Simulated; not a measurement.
Consider KTaO3 in the cubic perovskite structure (space group Pm-3m, No. 221; a = 3.952 Å).

Structures relaxed with LDA/PAW, scalar-relativistic without spin-orbit coupling.

Base:

Simulated powder pattern, Cu Kα1, λ = 1.54056 Å (kinematic, ideal powder, no thermal factors, no anomalous dispersion; the 14 strongest lines at most, above 2 %, up to 2θ = 90°):

```json
[
 {"2θ (°)": "22.48", "I/Imax (%)": "69", "hkl": "(100)"},
 {"2θ (°)": "32.00", "I/Imax (%)": "100", "hkl": "(110)"},
 {"2θ (°)": "39.46", "I/Imax (%)": "8.0", "hkl": "(111)"},
 {"2θ (°)": "45.89", "I/Imax (%)": "31", "hkl": "(200)"},
 {"2θ (°)": "51.68", "I/Imax (%)": "32", "hkl": "(210)"},
 {"2θ (°)": "57.04", "I/Imax (%)": "40", "hkl": "(211)"},
 {"2θ (°)": "66.91", "I/Imax (%)": "19", "hkl": "(220)"},
 {"2θ (°)": "71.57", "I/Imax (%)": "16", "hkl": "(300)"},
 {"2θ (°)": "76.10", "I/Imax (%)": "17", "hkl": "(310)"},
 {"2θ (°)": "80.55", "I/Imax (%)": "4.8", "hkl": "(311)"},
 {"2θ (°)": "84.94", "I/Imax (%)": "6.6", "hkl": "(222)"},
 {"2θ (°)": "89.30", "I/Imax (%)": "7.4", "hkl": "(320)"}
]
```

Modification: every lattice vector is shortened by 3.00 %; the atoms relax in the strained cell.

**Question.** Predict the new powder pattern.

**Answer.** 
Simulated powder pattern, Cu Kα1, λ = 1.54056 Å (kinematic, ideal powder, no thermal factors, no anomalous dispersion; the 14 strongest lines at most, above 2 %, up to 2θ = 90°):

```tsv
2θ (°)	I/Imax (%)	hkl
23.18	70	(100)
33.02	100	(110)
40.73	8.2	(111)
47.39	31	(200)
53.40	32	(210)
58.97	39	(211)
69.27	19	(220)
74.14	15	(221)
78.90	17	(310)
83.58	4.9	(311)
88.22	6.6	(222)
```

The indices refer to the base's conventional cell; one index is shown for lines that coincide.

Stability against distortions was not tested.
